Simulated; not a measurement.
# Carrier properties of GaP under load (space group P6_3mc)

Data:

```xyz
4
Lattice="3.7575 0.0000 0.0000 -1.8788 3.2541 0.0000 0.0000 0.0000 6.2030" Properties=species:S:1:pos:R:3 pbc="T T T"
Ga     0.0000     2.1694     0.0051
Ga     1.8788     1.0847     3.1066
P      0.0000     2.1694     2.3210
P      1.8788     1.0847     5.4225
```

Method: r2SCAN with spin-orbit coupling, rigid bands (plane waves, PAW). Condition of this run: hydrostatic pressure of 5.6 GPa (compression positive) (the target of the relaxation). How the cell was made: cell and atoms relaxed with PBEsol, then loaded as said.

```json
{
 "band_gap": "1.67 eV",
 "electron conductivity mass (300 K, dilute)": "0.24 (x), 0.24 (y), 0.93 (z) mₑ",
 "hole conductivity mass (300 K, dilute)": "0.55 (x), 0.55 (y), 0.86 (z) mₑ",
 "effective density of states N_c (300 K)": "4.0e19 cm⁻³",
 "effective density of states N_v (300 K)": "1.2e19 cm⁻³",
 "density_of_states_mass_electrons": "1.37 mₑ",
 "density_of_states_mass_holes": "0.61 mₑ",
 "Seebeck coefficient, n-type 1e19 cm⁻³, 300 K": "-384 μV/K",
 "best n-type power factor at 300 K for τ = 10 fs (best axis; densities from 1e16 to 1e21 cm⁻³ tried, whether or not they can be reached)": "62 μW/(cm·K²) at 3e20 cm⁻³",
 "Seebeck coefficient, p-type 1e19 cm⁻³, 300 K": "275 μV/K",
 "best p-type power factor at 300 K for τ = 10 fs (best axis; densities from 1e16 to 1e21 cm⁻³ tried, whether or not they can be reached)": "7.0 μW/(cm·K²) at 1e20 cm⁻³"
}
```

Rigid bands; masses and Seebeck coefficients take one relaxation time τ for all states and one kind of carrier; polarons and phonon drag are left out. Geometry: cell and atoms relaxed with PBEsol.

GaP under load (space group P6_3mc) is not the form stable at room temperature and pressure; it is a metastable, high-pressure, high- or low-temperature or hypothetical form.
